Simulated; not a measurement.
How far PBE and r2SCAN part for CdO

Base system: CdO in the rock salt structure (space group Fm-3m, No. 225; a = 4.7683 Å).

(Cell as relaxed with PBE.)

Levels (PAW, earlier PAW set): PBE (420 eV, spin-orbit coupling left out); r2SCAN (500 eV, scalar-relativistic without spin-orbit coupling).

Each level relaxes its own structure.

| quantity | PBE | r2SCAN |
|---|---|---|
| volume per atom | 13.55 Å³ | ___ |
| lattice parameter a | 476.8 pm | ___ |

Task: Given the PBE results, estimate those of r2SCAN.

Result: 
- volume per atom, r2SCAN: 13.05 Å³
- lattice parameter a, r2SCAN: 470.8 pm

PBE's volume per atom lies 0.506 Å³ above r2SCAN's (3.9 %); PBE's lattice parameter a lies 6.0 pm above r2SCAN's (1.3 %). Neither level is exact; r2SCAN is the comparison here, not a measurement.

Stability against distortions was not tested. The final runs are not spin-polarised.
